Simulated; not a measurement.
```xyz
24
Lattice="3.7543 0.0000 0.0000 -1.8772 3.2514 0.0000 0.0000 0.0000 72.9854" Properties=species:S:1:pos:R:3 pbc="T T T"
La     0.0000     0.0000    -0.0198
La     0.0000     4.3351     3.0372
La     0.0000     2.1676     6.0617
La     0.0000     0.0000     9.1232
La     0.0000     4.3351    12.1847
La     0.0000     2.1676    15.2091
La     0.0000     0.0000    18.2662
La     0.0000     2.1676    21.2874
La     0.0000     4.3351    24.3087
La     0.0000     2.1676    27.3657
La     0.0000     0.0000    30.3902
La     0.0000     4.3351    33.4516
La     0.0000     2.1676    36.5131
La     0.0000     0.0000    39.5376
La     0.0000     4.3351    42.5946
La     0.0000     0.0000    45.6159
La     0.0000     2.1676    48.6371
La     0.0000     0.0000    51.6942
La     0.0000     4.3351    54.7186
La     0.0000     2.1676    57.7801
La     0.0000     0.0000    60.8416
La     0.0000     4.3351    63.8660
La     0.0000     2.1676    66.9231
La     0.0000     4.3351    69.9443
```

Level of theory: PBE (plane waves to 420 eV, PAW). Spin–orbit coupling is left out. Its k-point mesh 27×27×2, Fermi–Dirac width 0.1 eV.

Question: Which polytype is this, and how does it compare with the cubic form?

Answer: La 24R (hccccchc), stacking ACBACBABCBACBACABACBACBC, hexagonality 25 %, space group R-3m (a stacking that need not occur in nature); -2 meV/atom against 3C, layer spacing over a = 0.8100 (ideal 0.8165).
